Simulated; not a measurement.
zinc blende GaAs, (111) cell, strained to Ge (held in plane at the lattice of Ge): strain +0.30 and +0.30 % in plane, -0.15 % along the normal after relaxing.

```
CELL_PARAMETERS angstrom
      4.07496     0.00000     0.00000
     -2.03748     3.52902     0.00000
      0.00000     0.00000     9.93609
ATOMIC_POSITIONS crystal
  Ga 0.00000 0.00000 0.99981
  As 0.00000 0.00000 0.25019
  Ga 0.33333 0.66667 0.33315
  As 0.33333 0.66667 0.58352
  Ga 0.66667 0.33333 0.66648
  As 0.66667 0.33333 0.91685
```

Levels used, each named beside its values: PBE (plane waves to 420 eV, PAW); r2SCAN (plane waves to 500 eV, PAW); PBE with spin-orbit coupling (plane waves to 420 eV, PAW); HSE06 (plane waves to 420 eV, PAW); HSE06 with spin-orbit coupling (plane waves to 420 eV, PAW). Geometries and values that name no level are of the first. Values not marked SOC have no spin–orbit coupling; PBE gaps are too small against experiment. Its k-point mesh 9×9×3, Fermi–Dirac width 0.01 eV. HSE06 ran on meshes of its own (6×6×2); its edges and gaps are taken over the mesh and over extra points off it, mostly where PBE has its edges.

All levels ran on one geometry.

```json
[
 {"level": "PBE", "mesh": "9×9×3", "gap (eV)": "0.11", "valence edge over the mean potential (eV)": "1.57", "conduction edge (eV)": "1.68"},
 {"level": "r2SCAN", "mesh": "9×9×3", "gap (eV)": "0.58", "valence edge over the mean potential (eV)": "1.33", "conduction edge (eV)": "1.90"},
 {"level": "HSE06", "mesh": "6×6×2", "gap (eV)": "[?]", "valence edge over the mean potential (eV)": "[?]", "conduction edge (eV)": "[?]"},
 {"level": "PBE+SOC", "mesh": "9×9×3", "gap (eV)": "under 0.05", "valence edge over the mean potential (eV)": "–", "conduction edge (eV)": "–"},
 {"level": "HSE06+SOC", "mesh": "6×6×2", "gap (eV)": "[?]", "valence edge over the mean potential (eV)": "[?]", "conduction edge (eV)": "[?]"}
]
```

Fill in the missing entries.


- HSE06, gap (eV): 0.94
- HSE06, valence edge over the mean potential (eV): 1.18
- HSE06, conduction edge (eV): 2.12
- HSE06+SOC, gap (eV): 0.84
- HSE06+SOC, valence edge over the mean potential (eV): 1.29
- HSE06+SOC, conduction edge (eV): 2.12
